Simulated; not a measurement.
Results of PBEsol (PAW) for TiO₂ (C2/m, No. 12, 12 atoms in the cell; start mp-554278; a measured phase of this formula has another space group).

Numerical settings: plane-wave cutoff 520 eV, 10×10×6 k mesh (along the axes of the cell as run), Fermi–Dirac smearing 0.01 eV, no spin polarisation, scalar-relativistic PAW data made under PBE.

Cell (relaxed at this level):

```
TiO2
1.0
    6.08053    -1.86513     0.00029
    6.08053     1.86513     0.00029
   -1.90514     0.00000     6.24949
Ti O
4 8
Direct
  0.80493   0.80493   0.71637
  0.19507   0.19507   0.28363
  0.10092   0.10092   0.70848
  0.89908   0.89908   0.29152
  0.05829   0.05829   0.36996
  0.94171   0.94171   0.63004
  0.63826   0.63826   0.70514
  0.36174   0.36174   0.29486
  0.13375   0.13375   0.00345
  0.86625   0.86625   0.99655
  0.73624   0.73624   0.34824
  0.26376   0.26376   0.65176
```

**Question.** Give the computed band gap and smallest direct gap on the k points sampled.

**Answer.** 
band gap: 2.81 eV (indirect)
smallest direct gap on the k points sampled: 3.01 eV

The result took very roughly 90 core-seconds.

A start named mp-… is a Materials Project structure, which need not be a measured phase.
